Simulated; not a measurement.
Start from InAs in the zinc blende structure (space group F-43m, No. 216; a = 6.186 Å).

The other end (x = 1) is InSb in the zinc blende structure (space group F-43m, No. 216): 36.52 Å³/atom, gap zero.

Calculations: unnamed code, PBE, PAW, cutoff 420 eV, spin-orbit coupling left out.

Before the change:

The band gap is zero.

Now apply this change: a fraction x = 0.75 of the As sites is given to Sb, ordered in a cell of 8 atoms (starting symmetry Amm2) and fully relaxed.

Tabulated Pauling electronegativity and covalent radius: As 2.18, 1.19 Å; Sb 2.05, 1.39 Å.

Starting cell:

```
CELL_PARAMETERS angstrom
      0.00000    -3.26449    -3.26449
     -6.52897     3.26449    -3.26449
      6.52897     3.26449    -3.26449
ATOMIC_POSITIONS crystal
  Sb 0.50000 0.62500 0.37500
  Sb 0.00000 0.62500 0.87500
  Sb 0.00000 0.12500 0.37500
  As 0.50000 0.12500 0.87500
  In 0.00000 0.00000 0.00000
  In 0.50000 0.00000 0.50000
  In 0.50000 0.50000 0.00000
  In 0.00000 0.50000 0.50000
```

**Question.** What does the calculation give for the mixing energy, mean first-shell distances, deviation of the volume from the linear and band gap after the change?

**Answer.** The mixing energy is +0.02 eV/atom (to 0.01 eV only: unlike meshes or grids); the mean first-shell distances comes out as As–In 2.742 Å (end compound 2.679 Å), Sb–In 2.855 Å (end compound 2.873 Å); the deviation of the volume from the linear (Vegard-type) interpolation comes out as -0.1 %; the band gap remains zero.

Each cell is one ordered arrangement of few atoms, which overstates ordering effects compared with a random alloy. With Sb present, leaving out spin-orbit coupling can change the band edges. Stability against distortions was not tested. The final runs are not spin-polarised. Gaps under 0.05 eV, about the width of the smearing, are given as zero. The zero or small gap of In4Sb3As, InAs and InSb can change with the level of theory.
